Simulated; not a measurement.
# (In,Cd)(Sb,Te): CdIn7Sb7Te

A 16-atom cell of (In,Cd)(Sb,Te) started in the zinc blende structure, site fractions In 0.875, Cd 0.125, Sb 0.875, Te 0.125, short-range order -0.14 among the nearest mixed sites (0 is random, a negative value favours unlike neighbours), space group R3m at the end, an ordered arrangement that its symmetry holds.

The mixing enthalpy is taken against the end members in the zinc blende type, relaxed in the same cell and mesh.

Values marked by level come from PBE (plane waves to 420 eV, PAW); HSE06 (plane waves to 420 eV, PAW). Geometries and values that name no level are of the first. Spin–orbit coupling is left out; with elements this heavy it can move edges by tenths of an eV. Its k-point mesh 4×4×4, Fermi–Dirac width 0.01 eV. HSE06 ran on meshes of its own (3×3×3); its edges and gaps are taken over the mesh and over extra points off it, mostly where PBE has its edges.

- volume per atom: 36.67 Å³
- In–Sb bonds (within 1.22 times the sum of covalent radii): 2.869 Å on average, from 2.834 to 2.893 (24)
- In–Te bonds (within 1.22 times the sum of covalent radii): 3.022 Å on average, from 3.006 to 3.027 (4)
- Cd–Sb bonds (within 1.22 times the sum of covalent radii): 2.810 Å on average, from 2.797 to 2.815 (4)
- mixing enthalpy per site of the first mixed sublattice: 55 meV
- departure of the mean lattice parameter from Vegard's line: +0.2 %
- PBE gap over the mesh and listed points off it: closed or nearly so
- HSE06 gap (3×3×3 mesh): 0.05 eV

```xyz
16
Lattice="0.0000 6.6441 6.6441 6.6441 0.0000 6.6441 6.6444 6.6444 -0.0003" Properties=species:S:1:pos:R:3 pbc="T T T"
In     0.0156    -0.0750    -0.0156
In     3.4463     3.2532     0.0688
In     3.3929     0.0709     3.2512
In     6.5753     3.2532     3.1978
In     0.0156     3.3377     3.3971
Cd     3.3040     6.6261     3.3401
In     3.2471     3.3377     6.6285
In     6.5753     6.7684     6.7129
Sb     1.6111     1.6719     1.6502
Sb     4.9536     5.0510     1.6905
Sb     4.9939     1.6719     5.0330
Te     8.3021     4.9800     4.9862
Sb     1.6892     5.0113     4.9549
Sb     4.9536     8.2757     4.9152
Sb     4.9939     4.9332     8.2943
Sb     8.3731     8.2757     8.3346
```
